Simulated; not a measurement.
## OH on the 1x1 (110) surface of bcc Mo, one in a 2x2 cell, started at the site 'hollow Mo-Mo-Mo'

All values below come from r2SCAN, at the PBE geometry (plane waves to 500 eV, PAW).

Set-up: 18 atoms, 6.5 Å thick at the start under the adsorbate (thin: gaps and levels are the slab's own); mesh 6x6x1; 0.1 eV smearing; dipole correction on; single point; no symmetry held, on the structure that PBE left; no spin, no spin-orbit, no U, no dispersion correction. At the end it is bonded to 3 Mo. In PBE it is, or lies within 0.03 eV of, the lowest of the starts that converged; the order may differ at this level.

```json
{
  "adsorption energy against H2O(g) − ½ H2(g) at the same level": "-1.43 eV",
  "work_function_of_the_top_face": "3.12 eV",
  "change_of_the_work_function": "-1.52 eV",
  "change_of_the_step_from_the_bottom_to_the_top_vacuum_level_against_the_clean_slab": "-1.49 eV",
  "height of the binding atom over the mean of the host atoms within 0.3 Å of the top one": "1.408 Å",
  "nearest_host_atoms_of_the_binding_atom": "Mo at 2.15 Å, Mo at 2.24 Å, Mo at 2.24 Å",
  "cost": "about 5 core-minutes (a rough figure)"
}
```

A negative adsorption energy means that the adsorbate is more stable on the surface than in its reference.
